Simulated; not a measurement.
A self-consistent single point of ReCl₆ (R3, 7 atoms in the cell) with the unnamed code.

Method of the run: LDA (PW92), default PAW files made with PBE (plane waves; the unnamed code).

The change in words: lattice scaled by 0.98; kpoints.mp_grid.grid: 4 4 4 → 6 6 6; scf.occupations.width: 0.1 eV → 0.05 eV. Reference geometry:
```
CELL_PARAMETERS angstrom
      3.06348     1.76870     5.57981
     -3.06348     1.76870     5.57981
      0.00000    -3.53740     5.57981
ATOMIC_POSITIONS crystal
  Re 0.00299 0.00299 0.00299
  Cl 0.61790 0.23109 0.91394
  Cl 0.38210 0.76891 0.08606
  Cl 0.91394 0.61790 0.23109
  Cl 0.08606 0.38210 0.76891
  Cl 0.23109 0.91394 0.61790
  Cl 0.76891 0.08606 0.38210
```
Moments meant for the start (each program seeds them in its own way; μB, in the order of the atoms Re Cl Cl Cl Cl Cl Cl): 1.0 0.0 0.0 0.0 0.0 0.0 0.0.

Reference input (self-consistent single point, DFT, LDA (PW92), plane waves, default PAW files made with PBE): basis.ecutwfc = 420 eV; kpoints.mp_grid.grid = 4 4 4; hamiltonian.xc = lda; hamiltonian.pseudopotentials = {kind: paw} (the program's default PAW files); magnetization.spin_polarized = true; scf.occupations.method = fermi_dirac; scf.occupations.width = 0.1 eV. This run's input differs from it in these lines:

Unnamed-code input:
```diff
@@ -3,5 +3,5 @@
   lattice:
-    - [3.06348100, 1.76870200, 5.57981300]
-    - [-3.06348100, 1.76870200, 5.57981300]
-    - [0.00000000, -3.53740300, 5.57981300]
+    - [3.00221100, 1.73332800, 5.46821700]
+    - [-3.00221100, 1.73332800, 5.46821700]
+    - [0.00000000, -3.46665500, 5.46821700]
   atoms:
@@ -17,3 +17,3 @@
 kpoints:
-  mp_grid: { grid: [4, 4, 4] }
+  mp_grid: { grid: [6, 6, 6] }
 hamiltonian:
@@ -24,3 +24,3 @@
 scf:
-  occupations: { method: fermi_dirac, width: 0.1 }
+  occupations: { method: fermi_dirac, width: 0.05 }
 output:
```

Output (repeated stretches shortened):

```
SCF iter   1: F=—  HF=-16877.087615 eV  |F-HF|=—  |Δ(HF+E_count)|=         —  Δρ=2.51e-2 (↑1.52e-2 ↓2.51e-2)  dr2=6.42e0  dr2_m=1.31e-1  M=0.250 μB ∫|m|=0.267 μB  β_m=0.30  ethr=3.10e-3  ⟨swp⟩=7.6  Hψ=13161  notcnv=0  defer=17
Mixer restart at iter 1: flushing history
all-band conjugate gradients solve this SCF's bands
preconditioner: auto → Kerker (q_TF=auto, 2.272 Å⁻¹)
   [... lines left out ...]
SCF iter  11: F=—  HF=-16875.739848 eV  |F-HF|=—  |Δ(HF+E_count)|=   8.69e-9  Δρ=2.08e-6 (↑2.08e-6 ↓1.18e-6)  dr2=4.07e-8  dr2_m=9.54e-10  M=0.682 μB ∫|m|=0.713 μB  β_m=1.00  ethr=6.27e-10  ⟨swp⟩=2.3  Hψ=4883  notcnv=0  defer=80
SCF iter  12: F=-16875.739848 eV  HF=-16875.739848 eV  |F-HF|=1.46e-9  |Δ(HF+E_count)|=   4.30e-9  Δρ=5.82e-7 (↑3.56e-7 ↓5.82e-7)  dr2=2.84e-9  dr2_m=1.70e-10  M=0.682 μB ∫|m|=0.713 μB  ethr=7.15e-11  ⟨swp⟩=10.7  Hψ=10684  notcnv=0
SCF 1 converged in 12 iterations: F = -16875.739848 eV  dr2 = 2.84e-9
Magnetization: 0.6820 μB (28.8410 up, 28.1590 down)
Absolute magnetization: 0.7130 μB (∫|ρ↑−ρ↓|, with the PAW one-centre terms)
Spin contamination: 0.0026 ħ² per cell (⟨S²⟩ above its minimum at these occupations)
Per-site moments (μB) at R_I (Å): [(0.33798157007842655, 0.9174048221458269), (0.014951177954521454, 0.9406733270748484), (0.02225498860883601, 0.917404822145827), (0.01495117795452151, 0.940673327074848), (0.022254988608836037, 0.9174048221458269), [...]
Free energy (F): -16875.739848 eV
Internal energy: -16875.693876 eV  (E = F + TS)
E sigma→0 (E₀):  -16875.716862 eV
Entropy (-TS):   -0.045973 eV (-6.568 meV/atom)
Fermi energy:    3.810003 eV
--- Forces (eV/Å), atoms counted from 1 ---
  atom   1  Re    -0.00000000    -0.00000003    -1.12757843
   [... lines left out ...]
  atom   7  Cl    -0.26059952    -0.43869953     0.38807106
--- Stress (GPa, compression-positive) ---
       -0.200053      -0.000000       0.000000
        0.000000      -0.200053      -0.000000
       -0.000000      -0.000000      -0.558301
  P = ⅓ Tr σ = -0.3195 GPa (-3.195 kbar)
  The stress holds the Pulay correction. Without it, at fixed plane waves, as pw.x and ABINIT print it: P = -0.3332 GPa
```

The run converged in 12 iterations. Against the reference run the free energy goes down by 11.5 meV/atom, the pressure goes from -4.13 to -0.32 GPa, the largest force goes from 0.956 to 1.128 eV/Å and the size of the net moment goes from 0.00 to 0.10 μB/atom. The reference run, with its wider smearing and coarser mesh, did not keep the moment on Re that it was started with. Lattice, mesh and smearing change together here, so these differences, the moment's above all, can't be put down to compression alone. The free energies also hold different smearing entropy terms. Both runs leave out spin–orbit coupling, which matters for the moment of a 5d¹ ion.

The starting cell comes from a database of computed structures (which also holds hypothetical and non-ambient phases and stackings), without a prior relaxation at this level. Its lattice was rescaled by up to half a per cent. One atom was moved a little off its site on purpose. For this run, on top of that: lattice scaled by 0.98. With one magnetic atom in the cell only a parallel order is possible. Forces in this geometry exceed 1 eV/Å. The unnamed code's pressure includes its estimate of the finite-basis (Pulay) stress.

Cost on one core of a shared machine: roughly 50 s.
